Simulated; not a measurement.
**AlP: N on a P site (arrangement B)**

Start from a 16-atom supercell of AlP in the zinc blende structure (space group F-43m, No. 216; a = 5.5073 Å) at its relaxed geometry.

It is then changed as follows: a neutral N on a P site (arrangement B), atoms relaxed at fixed cell, starting from a slightly rattled geometry.

Method: PBE, PAW, cutoff 420 eV, scalar-relativistic without spin-orbit coupling, earlier PAW set. k-mesh 4×4×4 (Γ-centred); smearing 0.01 eV (Fermi–Dirac).

The pressure goes from zero to -5.8 GPa.

Final structure:

```yaml
crystal:
  lattice:
    - [0.00000, 5.50735, 5.50735]
    - [5.50735, 0.00000, 5.50735]
    - [5.50735, 5.50735, 0.00000]
  atoms:
    - { symbol: N, position: [0.12571, 0.12566, 0.12448] }
    - { symbol: P, position: [0.12491, 0.12484, 0.62529] }
    - { symbol: P, position: [0.12492, 0.62646, 0.12367] }
    - { symbol: P, position: [0.12492, 0.62646, 0.62528] }
    - { symbol: P, position: [0.62653, 0.12484, 0.12367] }
    - { symbol: P, position: [0.62653, 0.12485, 0.62527] }
    - { symbol: P, position: [0.62653, 0.62645, 0.12368] }
    - { symbol: P, position: [0.62574, 0.62565, 0.62448] }
    - { symbol: Al, position: [0.01418, 0.01412, 0.01295] }
    - { symbol: Al, position: [0.01420, 0.01411, 0.45908] }
    - { symbol: Al, position: [0.01419, 0.46027, 0.01293] }
    - { symbol: Al, position: [0.00329, 0.49979, 0.49862] }
    - { symbol: Al, position: [0.46035, 0.01411, 0.01293] }
    - { symbol: Al, position: [0.49986, 0.00320, 0.49862] }
    - { symbol: Al, position: [0.49988, 0.49979, 0.00202] }
    - { symbol: Al, position: [0.49987, 0.49981, 0.49864] }
```

Other magnetic orders, which the real material may have, were not ruled out. In so small a cell the defect repeats every few ångströms: this is an ordered compound, not a dilute defect. Starting moments died away, wholly or in part, for N on a P site; another magnetic solution may exist. The defect cell is spin-polarised and ends with 0.0 μB.
